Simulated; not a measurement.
**PBE against PBEsol: TiN, uniaxial stress, 2 GPa compression along x**

The reference is TiN in the rock salt structure (space group Fm-3m, No. 225; a = 4.248 Å; relaxed with 0.1 eV smearing). Axes: x, y, z lie along the cube axes.

(Cell as relaxed with PBE.)

Levels (PAW): PBE (420 eV, no SOC); PBEsol (420 eV, without spin-orbit coupling).

Each level relaxes its own structure.

| base | PBE | PBEsol |
|---|---|---|
| volume per atom | 9.58 Å³ | 9.29 Å³ |
| lattice parameter a | 4.248 Å | 4.205 Å |
| band gap | zero | zero |

Perturbation: uniaxial stress, 2 GPa compression along x, with the cell and atoms free to relax against it.

```json
[
 {"quantity": "secant Young's modulus along x", "PBE": "540 GPa", "PBEsol": "610 GPa"},
 {"quantity": "mean lateral Poisson ratio", "PBE": "0.18", "PBEsol": "0.17"},
 {"quantity": "volume per atom", "PBE": "9.56 Å³", "PBEsol": "9.27 Å³"},
 {"quantity": "energy relative to the base (free energy F)", "PBE": "+0.2 meV/atom", "PBEsol": "+0.2 meV/atom"}
]
```

PBE's secant Young's modulus along x lies below PBEsol's; PBE's volume per atom lies 0.29 Å³ above PBEsol's (3.1 %); the two agree on the energy relative to the base. Neither level is exact; PBEsol is the comparison here, not a measurement.

Load acts through the strain it causes; cell and atoms are relaxed under it. Stability under load was not tested beyond the relaxation. The base started in Pnma and relaxed to Fm-3m at this level. All final runs are without spin polarisation. An odd electron count without spin: TiN.
